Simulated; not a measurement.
**A short convergence ladder for Bi2Te3 (R3m, 5 atoms in the cell)**

```
Bi2Te3
1.0
   10.29289    -2.20095     0.00000
   10.29289     2.20095     0.00000
    9.82226     0.00000     3.78299
Bi Te
2 3
Cartesian
 12.21284   0.00000   1.51937
 18.24482   0.00000   2.26980
  0.00000   0.00000   0.00000
  6.38569   0.00000   0.79443
 24.02235   0.00000   2.98857
```

Base method: PBE (plane waves, PAW).

Base settings: basis.ecutwfc = 30.9 Ry; kpoints.mp_grid.grid = 5 5 5; hamiltonian.xc = pbe; hamiltonian.pseudopotentials = {kind: paw} (the program's default PAW files); scf.occupations.method = fermi_dirac; scf.occupations.width = 0.0007 Ry.

**The width of Fermi-Dirac smearing**

The mesh stays at the base's, so the ladder's end is converged at best in this setting alone.

Only quantities that move along the ladder and can be compared are tabulated.

| scf.occupations.width | free energy less the last step's (meV/atom) | pressure (GPa) | largest difference of a force vector from the last step's (eV/Å) |
|---|---|---|---|
| 0.0735 Ry | -799.40 | 5.80 | 0.764 |
| 0.0367 Ry | -124.31 | 2.37 | 0.233 |
| 0.0147 Ry | -4.85 | 1.58 | 0.012 |
| 0.0073 Ry | -0.25 | 1.55 | 0.004 |
| 0.0015 Ry | 0.00 | 1.55 | 0.000 |

Widest scf.occupations.width that holds the free energy within 1 meV/atom of the last step, with all finer ones: 0.0073 Ry; the step before is off by 4.8 meV/atom.

Widest scf.occupations.width that holds the forces within 0.02 eV/Å of the last step, with all finer ones: 0.0147 Ry; the step before is off by 0.23 eV/Å.

Widest scf.occupations.width that holds the pressure within 0.2 GPa of the last step, with all finer ones: 0.0147 Ry; the step before is off by 0.81 GPa.

On the base run: the starting cell has typed, rounded lattice constants, without a prior relaxation at this level. Its lattice was rescaled by up to half a per cent. One atom was moved a little off its site on purpose. The program's pressure includes its estimate of the finite-basis (Pulay) stress.

Keys are those of the program.
